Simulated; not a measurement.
Several settings converged on a (110) slab of RuAl (cut from a parent of space group no. 221; 10 atoms in the cell)

```
CELL_PARAMETERS angstrom
      2.97505     0.00000     0.00000
      0.00000     4.20736     0.00000
      0.00000     0.00000    22.41472
ATOMIC_POSITIONS crystal
  Al 0.50000 0.25000 0.31229
  Ru 0.00000 0.75000 0.31229
  Al 0.50000 0.75000 0.40614
  Ru 0.00000 0.25000 0.40614
  Al 0.50000 0.25000 0.50000
  Ru 0.00000 0.75000 0.50000
  Al 0.50000 0.75000 0.59385
  Ru 0.00000 0.25000 0.59385
  Al 0.50000 0.25000 0.68771
  Ru 0.00000 0.75000 0.68771
```

Base method: PBE, PAW files (plane waves).

Base settings: basis.ecutwfc = 420 eV; kpoints.mp_grid.grid = 7 5 1; hamiltonian.xc = pbe; hamiltonian.pseudopotentials = {kind: paw} (the program's default PAW files); scf.occupations.method = fermi_dirac; scf.occupations.width = 0.1 eV.

The count of work is k-points × plane waves × bands × iterations; it is no time. 

**The vacuum**

The mesh stays at the base's, so the ladder's end is converged at best in this setting alone.

Only quantities that move along the ladder and can be compared are tabulated.

| vacuum between outermost atoms (Å) | free energy less the last step's (meV/atom) | largest difference of a force vector from the last step's (eV/Å) | count of work / last |
|---|---|---|---|
| 3.0 | -142.95 | 1.104 | 0.26 |
| 4.0 | -44.29 | 0.442 | 0.32 |
| 5.0 | -6.86 | 0.097 | 0.35 |
| 6.0 | -0.96 | 0.011 | 0.37 |
| 7.0 | -0.13 | 0.002 | 0.40 |
| 8.0 | -0.01 | 0.001 | 0.43 |
| 10.0 | 0.01 | 0.000 | 0.48 |
| 12.0 | 0.01 | 0.000 | 0.53 |
| 14.0 | 0.01 | 0.000 | 0.58 |
| 17.0 | 0.01 | 0.000 | 0.66 |
| 20.0 | 0.00 | 0.000 | 0.74 |
| 25.0 | 0.01 | 0.000 | 0.87 |
| 30.0 | 0.00 | 0.000 | 1.0 |

Smallest vacuum between outermost atoms (Å) that holds the forces within 0.02 eV/Å of the last step, with all finer ones: 6.0, at 0.37 of the last step's count of work; the step before is off by 0.097 eV/Å.

Smallest vacuum between outermost atoms (Å) that holds the free energy within 0.5 meV/atom of the last step, with all finer ones: 7.0, at 0.40 of the last step's count of work; the step before is off by 0.96 meV/atom.

**The plane-wave cutoff**

The mesh stays at the base's, so the ladder's end is converged at best in this setting alone.

Only quantities that move along the ladder and can be compared are tabulated.

```csv
basis.ecutwfc,free energy less the last step's (meV/atom),largest difference of a force vector from the last step's (eV/Å),count of work / last
210 eV,2178.21,0.528,0.13
250 eV,558.09,0.033,0.17
295 eV,103.25,0.036,0.21
355 eV,10.26,0.011,0.28
420 eV,1.80,0.002,0.35
505 eV,0.36,0.001,0.47
630 eV,0.13,0.000,0.65
840 eV,0.00,0.000,1.0
```

Coarsest basis.ecutwfc that holds the forces within 0.005 eV/Å of the last step, with all finer ones: 420 eV, at 0.35 of the last step's count of work; the step before is off by 0.011 eV/Å.

Coarsest basis.ecutwfc that holds the free energy within 1 meV/atom of the last step, with all finer ones: 505 eV; the step before is off by 1.8 meV/atom.

On the base run: the starting cell has typed, rounded lattice constants, without a prior relaxation at this level. The slab is cut from that crystal, and its faces are unrelaxed. Its lattice was rescaled by up to half a per cent. Spin polarisation is off.

Left out of this page: 1 run of the series outside the window shown, repeating another row's setting, or not comparable.

Keys are those of the program.
